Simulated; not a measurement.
This concerns the surface energy of the AlV2C(0001) slab, the mean of its two faces, with the listed reservoirs for the atoms in excess. Reaction: Al (fcc) + 3 AlV2C (P6₃/mmc) → cell A.

Cell A: a slab of AlV2C (P6₃/mmc) cut along (0001), 13 atoms, hexagonal cell of 2.91 Å (7.3 Å²), symmetry P-3m1, 19.7 Å thick under 16 Å of vacuum, in-plane vectors held at the crystal's; planes from bottom to top: Al | V | C | V | Al | V | C | V | Al | V | C | V | Al; all atoms within 0.5 Å of the crystal's sites, so no reconstruction; the host is a cell from a database of computed structures that this text hasn't matched to a measured one; spin state with PBE: no moments, k-point mesh 14×14×1.
```xyz
13
Lattice="2.9062 0.0000 0.0000 -1.4531 2.5168 0.0000 0.0000 0.0000 35.7087" Properties=species:S:1:pos:R:3 pbc="T T T"
Al     0.0000     1.6779     8.0061
Al     1.4531     0.8389    14.5700
V      0.0000     1.6779    12.4052
V      1.4531     0.8389    10.1653
V      0.0000     1.6779    16.7357
C      0.0000     0.0000    11.2867
Al     0.0000     1.6779    21.1388
Al     1.4531     0.8389    27.7026
V      0.0000     1.6779    25.5434
V      1.4531     0.8389    23.3035
V      1.4531     0.8389    18.9730
C      0.0000     0.0000    17.8544
C      0.0000     0.0000    24.4220
```

Reference: Al (fcc, Fm-3m), 1 atom in the cell, k-point mesh 26×26×26 on the run's own vectors. Conventional cell: a = b = c = 4.042 Å, α = β = γ = 90.00°.

Reference: AlV2C (P6₃/mmc), 8 atoms in the cell, a perfect crystal on lattice vectors that match the other cells'; this is a cell from a database of computed structures that this text hasn't matched to a measured one; spin state with PBE: no moments, k-point mesh 14×14×3 on the run's own vectors.

All numbers come from an electronic-structure code, plane waves with PAW, the program's default PAW set, cutoff 420 eV. The structures are at rest with PBE, within the held lattices. Neutral cells; Fermi-Dirac smearing of at most 0.10 eV in the solids, energies taken to zero width. Larger cells are relaxed on a coarser mesh till forces fall under 0.03 eV/Å, which some starts already meet. A dispersion term (D3(BJ), or D4 for r2SCAN) was computed beside these levels and is taken off wherever the name lacks it. No zero-point or thermal terms. The structures are the rest points that the relaxations reached, not proven lowest. No correction for cell size.

Question: Estimate the value that PBE returns for this input.

Answer: 1.31 J/m², for Al (fcc) + 3 AlV2C (P6₃/mmc) → cell A.
